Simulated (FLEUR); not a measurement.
FLEUR run on Li2O (Fm-3m, 3 atoms in the cell): self-consistent single point.

Computed with FLEUR with PBE, all-electron FLAPW (FLEUR), scalar-relativistic valence.

The change in words: lattice scaled by 0.98. Reference geometry:
```
CELL_PARAMETERS angstrom
      0.00000     2.30884     2.30884
      2.30884     0.00000     2.30884
      2.30884     2.30884     0.00000
ATOMIC_POSITIONS crystal
  Li 0.25000 0.25000 0.25000
  Li 0.75000 0.75000 0.75000
  O  0.00000 0.00000 0.00000
```

Reference input (self-consistent single point, DFT, PBE, all-electron FLAPW (FLEUR), scalar-relativistic valence): Kmax = 4.5 1/bohr; GmaxXC = 18 1/bohr; xcFunctional = pbe; jspins = 1; l_soc = F; mode = hist; fermiSmearingEnergy = 0.00036749 Htr; mesh (inpgen div1-3) = 12 12 12; inpgen gamma flag = true; Gmax = 18 1/bohr; numbands = 0; maxIterBroyd = 25. This run's input differs from it in these lines:

```diff
@@ -3,5 +3,5 @@
 &input film=f /
--0.0000000000 4.3630847142 4.3630847142
-4.3630847142 -0.0000000000 4.3630847142
-4.3630847142 4.3630847142 -0.0000000000
+-0.0000000000 4.2758228310 4.2758228310
+4.2758228310 -0.0000000000 4.2758228310
+4.2758228310 4.2758228310 -0.0000000000
 1.0
@@ -44,5 +44,5 @@
          <bravaisMatrix>
-            <row-1>    0.0000000000000000     4.3630847142000002     4.3630847142000002</row-1>
-            <row-2>    4.3630847142000002     0.0000000000000000     4.3630847142000002</row-2>
-            <row-3>    4.3630847142000002     4.3630847142000002     0.0000000000000000</row-3>
+            <row-1>    0.0000000000000000     4.2758228310000002     4.2758228310000002</row-1>
+            <row-2>    4.2758228310000002     0.0000000000000000     4.2758228310000002</row-2>
+            <row-3>    4.2758228310000002     4.2758228310000002     0.0000000000000000</row-3>
          </bravaisMatrix>
```

Output (repeated stretches shortened):

```
 Iteration:     1   Distance:      23.14717174 me/bohr^3
 Iteration:     2   Distance:      19.56123111 me/bohr^3
 Iteration:     3   Distance:       6.79049608 me/bohr^3
 Iteration:     4   Distance:       6.01290529 me/bohr^3
 Iteration:     5   Distance:       0.64711002 me/bohr^3
   [... 6 lines left out ...]
 Iteration:    12   Distance:       0.00034783 me/bohr^3
 Iteration:    13   Distance:       0.00002193 me/bohr^3
 Iteration:    14   Distance:       0.00002140 me/bohr^3
 Iteration:    15   Distance:       0.00000308 me/bohr^3
 Run finished successfully
 Stop message:
   Structural relaxation: Done

[file out, last iteration]
             iter=     16
[...]
          total density-effective poten   -1.3391874618E+02
          total charge density-energy d   -1.2453189601E+01
 Updated energy parameters for spin:           1
[...]
 fermi energy and band-weighting factors:

[...]
FERMIE:
          first approx. to ef    (T=0)  :   0.069728 htr   (energy of the highest occ. eigenvalue)
          number of occ. states  (T=0)  :        288
          first approx. to seigv (T=0)  :  -0.852964 htr
          sum of weights of occ. states :   4.000000
          sum of semicore charge        :   0.000000 e
FERHIS:  Fermi-Energy by histogram:
          bandgap                     :   0.188850 htr
   [... lines left out ...]
          charge neutrality (T=0)     :   0.000000    (zero if the highest occ. eigenvalue is "entirely" occupied)
 Direct bandgap for spin            1 :   0.21330210154635521       Htr
 ---->    free energy=                       -90.4301377228 htr
   [... lines left out ...]
      extrapolation for T->0
 ---->    total electron energy=             -90.4301377228 htr
 ***** TOTAL FORCES ON ATOMS *****
 TOTAL FORCE FOR ATOM TYPE=  1  X=  2.138   Y=  2.138   Z=  2.138
                       FX_TOT= 0.000000 FY_TOT= 0.000000 FZ_TOT= 0.000000
 TOTAL FORCE FOR ATOM TYPE=  2  X=  0.000   Y=  0.000   Z=  0.000
                       FX_TOT= 0.000000 FY_TOT= 0.000000 FZ_TOT= 0.000000
 Structural relaxation: Done
```

The run converged in 15 iterations. FLEUR gives forces in its relaxation mode, with a further iteration, so its stop message speaks of a relaxation. Against the reference run the free energy goes up by 11.5 meV/atom and the gap on the mesh goes from 5.018 to 5.139 eV.

The starting cell has typed, rounded lattice constants, without a prior relaxation at this level. Its lattice was rescaled by a random factor within 2.5 % of one. For this run, on top of that: lattice scaled by 0.98. Values depend on the basis (sphere radii, cutoffs, local orbitals), which need not be converged.
